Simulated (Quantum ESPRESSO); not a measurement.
Output of a Quantum ESPRESSO run (abridged):

```
     Message from routine setup:
     using ibrav=0 with symmetry is DISCOURAGED, use correct ibrav instead
     G-vector sticks info
     --------------------
     sticks:   dense  smooth     PW     G-vecs:    dense   smooth      PW
     Sum        1803     901    265               123059    43507    6905

     bravais-lattice index     =            0
     lattice parameter (alat)  =      10.1790  a.u.
     unit-cell volume          =    1274.5982 (a.u.)^3
     number of atoms/cell      =            8
     number of atomic types    =            3
     number of electrons       =        60.00
     number of Kohn-Sham states=           36
     kinetic-energy cutoff     =      40.0000  Ry
     charge density cutoff     =     320.0000  Ry
     scf convergence threshold =      1.0E-11
     mixing beta               =       0.3000
     number of iterations used =            8  plain     mixing
     Exchange-correlation= SLA  PW   PSX  PSC
                           (   1   4  10   8   0   0   0)

     crystal axes: (cart. coord. in units of alat)
               a(1) = (   1.000000   0.000000   0.000000 )
               a(2) = (   0.000000   0.685374   0.000000 )
               a(3) = (  -0.207467   0.000000   1.763322 )

     reciprocal axes: (cart. coord. in units 2 pi/alat)
               b(1) = (  1.000000 -0.000000  0.117657 )
               b(2) = (  0.000000  1.459057 -0.000000 )
               b(3) = (  0.000000  0.000000  0.567112 )

     ./hf_pbesol_v1.uspp.F.UPF
     Pseudo is Ultrasoft + core correction, Zval = 12.0
     Using radial grid of  921 points,  8 beta functions with:
     Q(r) pseudized with  6 coefficients,  rinner =    1.200   1.200   1.200
                                                       1.200   1.200   1.200
                                                       1.200

     ./se_pbesol_v1.uspp.F.UPF
     Pseudo is Ultrasoft + core correction, Zval =  6.0
     Using radial grid of  877 points,  6 beta functions with:
     Q(r) pseudized with  8 coefficients,  rinner =    1.300   1.300   1.300
                                                       1.300   1.300

     ./s_pbesol_v1.4.uspp.F.UPF
     Pseudo is Ultrasoft + core correction, Zval =  6.0
     Using radial grid of  907 points,  6 beta functions with:
     Q(r) pseudized with  8 coefficients,  rinner =    1.300   1.300   1.300
                                                       1.300   1.300

     atomic species   valence    mass     pseudopotential
     Hf               12.00   178.49000     Hf( 1.00)
     Se                6.00    78.97100     Se( 1.00)
     S                 6.00    32.06000     S ( 1.00)

      2 Sym. Ops. (no inversion) found

   Cartesian axes

     site n.     atom                  positions (alat units)
         1        Hf     tau(   1) = (   0.6489798   0.3426870   0.6078698  )
         2        Hf     tau(   2) = (   0.1443728   0.0000000   1.1602127  )
         3        Se     tau(   3) = (   0.4380632   0.0000000   0.2948979  )
         4        Se     tau(   4) = (   0.1477031   0.3426870   0.7875170  )
         5        Se     tau(   5) = (   0.6456692   0.0000000   0.9815882  )
         6        S      tau(   6) = (  -0.0484173   0.3426870   1.4440898  )
         7        S      tau(   7) = (   0.8534427   0.0000000   0.3379935  )
         8        S      tau(   8) = (   0.3403177   0.3426870   1.4391173  )

     number of k points=    12
                       cart. coord. in units 2pi/alat
        k(    1) = (   0.0000000   0.0000000   0.0000000), wk =   0.0833333
        k(    2) = (   0.0000000   0.0000000  -0.2835558), wk =   0.0833333
        k(    3) = (   0.0000000   0.3647644   0.0000000), wk =   0.1666667
   [... 9 lines left out ...]

     Dense  grid:   123059 G-vectors     FFT dimensions: (  60,  40, 108)

     Smooth grid:    43507 G-vectors     FFT dimensions: (  45,  30,  75)

     Initial potential from superposition of free atoms

     starting charge      55.9997, renormalised to      60.0000

     negative rho (up, down):  2.317E-01 0.000E+00

     Self-consistent Calculation

     iteration #  1     ecut=    40.00 Ry     beta= 0.30
     Davidson diagonalization with overlap
     ethr =  1.00E-02,  avg # of iterations =  3.2

     negative rho (up, down):  2.266E-01 0.000E+00

     total energy              =    -519.03786576 Ry
     estimated scf accuracy    <       4.03578254 Ry

     iteration #  2     ecut=    40.00 Ry     beta= 0.30
     Davidson diagonalization with overlap
     ethr =  6.73E-03,  avg # of iterations =  2.0

     negative rho (up, down):  2.255E-01 0.000E+00

     total energy              =    -519.62820605 Ry
     estimated scf accuracy    <       0.77449327 Ry

     iteration #  3     ecut=    40.00 Ry     beta= 0.30
     Davidson diagonalization with overlap
     ethr =  1.29E-03,  avg # of iterations =  2.0

     negative rho (up, down):  2.258E-01 0.000E+00

     total energy              =    -519.61685718 Ry
     estimated scf accuracy    <       0.16772345 Ry

   [... 14 blocks of this kind left out ...]

     iteration # 18     ecut=    40.00 Ry     beta= 0.30
     Davidson diagonalization with overlap
     ethr =  2.26E-13,  avg # of iterations =  4.4

     negative rho (up, down):  2.278E-01 0.000E+00

     total energy              =    -519.66040186 Ry
     estimated scf accuracy    <          1.8E-10 Ry

     iteration # 19     ecut=    40.00 Ry     beta= 0.30
     Davidson diagonalization with overlap
     ethr =  2.26E-13,  avg # of iterations =  2.2

     negative rho (up, down):  2.278E-01 0.000E+00

     End of self-consistent calculation

          k = 0.0000 0.0000 0.0000 (  5439 PWs)   bands (ev):

   -55.1813 -55.1582 -23.8922 -23.8552 -23.8084 -23.7785 -23.7303 -23.7091
    -8.3203  -7.8648  -5.9757  -4.7649  -3.9032  -3.6535   1.0909   1.3822
     1.8610   2.4460   2.4749   3.1197   3.6619   4.6260   5.2052   5.6081
     5.9240   5.9458   6.1042   6.3387   6.9781   7.2220   7.8419   8.3810
    10.0469  10.1740  10.3864  10.4721

          k = 0.0000 0.0000-0.2836 (  5436 PWs)   bands (ev):

   -55.1813 -55.1582 -23.8923 -23.8553 -23.8083 -23.7784 -23.7303 -23.7092
    -8.2984  -7.8985  -5.9566  -4.7648  -3.9056  -3.6535   1.1915   1.3521
     1.4424   2.4581   2.9811   3.1158   3.6644   4.7383   5.2191   5.3590
     5.7277   5.9282   6.2201   6.3401   6.9466   7.1831   7.7263   8.4495
     9.9709  10.3507  10.3747  10.5102

   [... 10 blocks of this kind left out ...]

     highest occupied, lowest unoccupied level (ev):     7.2220    7.7263

!    total energy              =    -519.66040186 Ry
     estimated scf accuracy    <          8.2E-12 Ry

     The total energy is the sum of the following terms:
     one-electron contribution =    -131.36016128 Ry
     hartree contribution      =      86.93906569 Ry
     xc contribution           =    -263.86919590 Ry
     ewald contribution        =    -211.37011038 Ry

     convergence has been achieved in  19 iterations

     negative rho (up, down):  2.278E-01 0.000E+00

     Forces acting on atoms (cartesian axes, Ry/au):

     atom    1 type  1   force =    -0.00055357    0.00000000    0.00051086
     atom    2 type  1   force =     0.00066756    0.00000000   -0.00021059
     atom    3 type  2   force =     0.00068945    0.00000000    0.00639812
     atom    4 type  2   force =    -0.00100983    0.00000000    0.00500690
     atom    5 type  2   force =    -0.00087915    0.00000000   -0.00495256
     atom    6 type  3   force =     0.00200535    0.00000000   -0.00963821
     atom    7 type  3   force =     0.00029462    0.00000000    0.01125487
     atom    8 type  3   force =    -0.00121443    0.00000000   -0.00836939

     Total force =     0.019724     Total SCF correction =     0.000009

     negative rho (up, down):  2.278E-01 0.000E+00
          total   stress  (Ry/bohr**3)                   (kbar)     P=      -32.70
  -0.00026520   0.00000000  -0.00000259          -39.01        0.00       -0.38
   0.00000000  -0.00020188   0.00000000            0.00      -29.70        0.00
  -0.00000259   0.00000000  -0.00019974           -0.38        0.00      -29.38

   JOB DONE.
```

Question: What input produced this log?

Answer: Other spellings and defaults could give the same log, and not every line can be read from it. The input that was run (DFT, PBEsol, plane waves, GBRV 1.5 ultrasoft (PBESOL) pseudopotentials):

```fortran
&control
 calculation = 'scf'
 prefix = 'Hf2(SeS)3'
 outdir = './tmp'
 pseudo_dir = './'
 tprnfor = .true.
 tstress = .true.
/
&system
 ibrav = 0
 nat = 8
 ntyp = 3
 ecutwfc = 40
 ecutrho = 320
 occupations = 'fixed'
 nbnd = 36
/
&electrons
 conv_thr = 1.0e-11
 mixing_beta = 0.3
/
ATOMIC_SPECIES
Hf   178.4900  hf_pbesol_v1.uspp.F.UPF
Se    78.9710  se_pbesol_v1.uspp.F.UPF
S     32.0600  s_pbesol_v1.4.uspp.F.UPF
ATOMIC_POSITIONS angstrom
Hf    3.49572337    1.84588000    3.27428484
Hf    0.77766268    0.00000000    6.24947407
Se    2.35962297    0.00000000    1.58846459
Se    0.79560113    1.84588000    4.24195269
Se    3.47789087    0.00000000    5.28731512
S    -0.26079951    1.84588000    7.77857544
S     4.59706050    0.00000000    1.82059849
S     1.83311799    1.84588000    7.75179076
K_POINTS automatic
3 4 2  0 0 0
CELL_PARAMETERS angstrom
   5.38649000     0.00000000     0.00000000
   0.00000000     3.69176000     0.00000000
  -1.11752000     0.00000000     9.49811400
```

The starting cell comes from a database of computed structures (which also holds hypothetical and non-ambient phases and stackings), without a prior relaxation at this level. Spin-orbit coupling is off. With a pressure of about -3 GPa the cell is away from its equilibrium volume at this level.
